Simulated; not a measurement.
Consider a 72-atom cell of Zn(O,S) started in the wurtzite structure, site fractions O 0.917, S 0.083, short-range order -0.03 among the nearest mixed sites of the first mixed sublattice (0 is random, a negative value favours unlike neighbours), space group P1 at the end. Its start:

```
CELL_PARAMETERS angstrom
     10.00807     0.00121     0.00007
     -5.00299     8.66431     0.00041
      0.00007     0.00055    10.76563
ATOMIC_POSITIONS crystal
  Zn 0.11104 0.22237 0.00165
  Zn 0.10834 0.22425 0.50241
  Zn 0.11232 0.55611 0.00114
  Zn 0.11139 0.55269 0.50467
  Zn 0.11030 0.88834 0.97862
  Zn 0.11105 0.88799 0.49191
  Zn 0.44223 0.22190 0.98420
  Zn 0.41821 0.20865 0.52148
  Zn 0.44290 0.55667 0.99519
  Zn 0.42897 0.56618 0.51067
  Zn 0.44286 0.88636 0.99307
  Zn 0.43255 0.86434 0.51284
  Zn 0.78050 0.22298 0.99584
  Zn 0.80605 0.23667 0.50785
  Zn 0.78017 0.55795 0.99324
  Zn 0.80579 0.56670 0.50991
  Zn 0.77821 0.88840 0.00158
  Zn 0.77577 0.89138 0.50075
  Zn 0.23890 0.14103 0.25686
  Zn 0.21533 0.10842 0.74763
  Zn 0.22330 0.44498 0.25046
  Zn 0.21991 0.44256 0.75402
  Zn 0.23754 0.76358 0.25795
  Zn 0.21950 0.77624 0.74663
  Zn 0.55485 0.11092 0.22001
  Zn 0.55918 0.11073 0.74892
  Zn 0.55414 0.44489 0.22119
  Zn 0.55814 0.44877 0.74827
  Zn 0.55348 0.77587 0.24932
  Zn 0.55936 0.77930 0.75448
  Zn 0.88865 0.11141 0.24903
  Zn 0.88984 0.10961 0.75330
  Zn 0.88949 0.44398 0.24653
  Zn 0.89184 0.44537 0.75497
  Zn 0.85779 0.76068 0.25965
  Zn 0.88902 0.78072 0.74497
  O  0.11038 0.22782 0.18915
  O  0.10937 0.22339 0.69011
  O  0.11104 0.54941 0.18825
  O  0.11103 0.55374 0.69172
  S  0.11026 0.88804 0.19406
  O  0.11087 0.88853 0.68534
  O  0.44466 0.22497 0.17120
  O  0.44244 0.22125 0.70530
  O  0.44038 0.55801 0.18219
  O  0.44179 0.55783 0.69700
  O  0.44758 0.88332 0.17986
  O  0.44409 0.88567 0.69793
  O  0.78338 0.22489 0.18211
  O  0.78367 0.22488 0.69523
  O  0.77772 0.55144 0.18052
  O  0.78266 0.55660 0.69567
  O  0.77147 0.88904 0.18991
  O  0.77724 0.89079 0.68850
  O  0.21141 0.11024 0.44407
  O  0.21937 0.11375 0.93268
  O  0.21658 0.44314 0.43968
  O  0.22033 0.44324 0.93998
  O  0.21880 0.76961 0.44584
  O  0.22230 0.77397 0.93269
  S  0.55815 0.10782 0.43577
  O  0.55716 0.11017 0.93769
  S  0.55821 0.45019 0.43714
  O  0.55694 0.44805 0.93662
  O  0.55535 0.77735 0.43903
  O  0.55814 0.77859 0.93964
  O  0.89329 0.11032 0.43769
  O  0.89006 0.10958 0.94015
  O  0.90055 0.45004 0.43600
  O  0.89150 0.44586 0.94038
  O  0.88804 0.78155 0.44611
  O  0.88487 0.77793 0.93159
```

The mixing enthalpy is taken against the end members in the wurtzite type (which need not be the stable form of ZnS), relaxed in the same cell and mesh.

All values below come from PBE (plane waves to 420 eV, PAW). No spin–orbit coupling; PBE gaps are too small against experiment. Its k-point mesh 2×2×2, Fermi–Dirac width 0.01 eV.

```tsv
end member	weight	volume per atom (Å³)	PBE gap (eV)
ZnO	0.917	12.33	0.74
ZnS	0.083	20.18	2.08
```

Predict the alloy's volume, bond lengths, mixing enthalpy and gap.

The volume per atom comes out as 12.86 Å³, the O–Zn bonds (within 1.22 times the sum of covalent radii) is 2.011 Å on average, from 1.970 to 2.055 (132) and the S–Zn bonds (within 1.22 times the sum of covalent radii) comes out as 2.266 Å on average, from 2.237 to 2.293 (12). The mixing enthalpy per site of the mixed sublattice is 55 meV and the departure of the mean lattice parameter from Vegard's line is under 0.15 %, inside the noise of the relaxations. The PBE gap over the mesh and listed points off it is 0.50 eV.
